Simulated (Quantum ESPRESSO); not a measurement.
Short convergence ladders for Ru (P-3m1, 2 atoms in the cell)

```xyz
2
Lattice="1.3509 -2.3399 0.0000 1.3509 2.3399 0.0000 0.0000 0.0000 4.2672" Properties=species:S:1:pos:R:3 pbc="T T T"
Ru     1.3509     0.7800     1.1168
Ru     1.3509    -0.7800     3.2004
```

Base method: PBE, SSSP 1.1.2 efficiency (PBE) pseudopotentials (plane waves; Quantum ESPRESSO).

Base settings: ecutwfc = 60 Ry; occupations = smearing; smearing = fermi-dirac; degauss = 0.0073499 Ry; potentials = {Ru: Ru_ONCV_PBE-1.0.oncvpsp.upf}; K_POINTS = automatic 10 10 6 0 0 0; conv_thr = 1e-11 Ry; mixing_beta = 0.5.

The count of work is k-points × plane waves × bands × iterations; it is no time. 

**The k-point mesh at a smearing width of 0.05 eV**

In this ladder: degauss = 0.0036749 Ry.

Only quantities that move along the ladder and can be compared are tabulated.

```tsv
K_POINTS	free energy less the last step's (meV/atom)	pressure (GPa)	largest difference of a force vector from the last step's (eV/Å)	count of work / last
automatic 5 5 3 0 0 0	-7.00	6.30	0.077	0.013
automatic 7 7 4 0 0 0	27.07	7.71	0.152	0.030
automatic 10 10 6 0 0 0	8.09	7.33	0.062	0.077
automatic 15 15 9 0 0 0	-2.21	7.16	0.039	0.23
automatic 18 18 10 0 0 0	-0.09	7.18	0.028	0.35
automatic 27 27 15 0 0 0	0.00	7.21	0.000	1.0
```

Coarsest K_POINTS that holds the free energy within 5 meV/atom of the last step, with all finer ones: automatic 15 15 9 0 0 0, at 0.23 of the last step's count of work; the step before is off by 8.1 meV/atom.

Coarsest K_POINTS that holds the forces within 0.02 eV/Å: not settled: the last two steps still differ by 0.028 eV/Å, over half the tolerance, so the ladder does not show it.

Coarsest K_POINTS that holds the pressure within 0.2 GPa of the last step, with all finer ones: automatic 10 10 6 0 0 0, at 0.077 of the last step's count of work; the step before is off by 0.49 GPa.

**The mesh under tetrahedron occupations**

In this ladder: occupations = tetrahedra_opt; smearing = default; degauss = default.

Only quantities that move along the ladder and can be compared are tabulated.

```tsv
K_POINTS	free energy less the last step's (meV/atom)	pressure (GPa)	largest difference of a force vector from the last step's (eV/Å)	count of work / last
automatic 6 6 3 0 0 0	103.46	9.33	0.078	0.018
automatic 7 7 4 0 0 0	67.37	8.39	0.094	0.029
automatic 9 9 5 0 0 0	21.83	7.64	0.052	0.052
automatic 14 14 8 0 0 0	7.40	7.29	0.013	0.16
automatic 21 21 12 0 0 0	1.45	7.17	0.004	0.55
automatic 26 26 15 0 0 0	0.00	7.15	0.000	1.0
```

Coarsest K_POINTS that holds the pressure within 0.1 GPa of the last step, with all finer ones: automatic 21 21 12 0 0 0; the step before is off by 0.14 GPa.

Coarsest K_POINTS that holds the free energy within 5 meV/atom of the last step, with all finer ones: automatic 21 21 12 0 0 0; the step before is off by 7.4 meV/atom.

Coarsest K_POINTS that holds the forces within 0.01 eV/Å of the last step, with all finer ones: automatic 21 21 12 0 0 0; the step before is off by 0.013 eV/Å.

On the base run: the starting cell has typed, rounded lattice constants, without a prior relaxation at this level. Its lattice was rescaled by up to half a per cent. One atom was moved a little off its site on purpose. Spin polarisation is off. In the base run, with a pressure of about 8 GPa the cell is away from its equilibrium volume at this level.
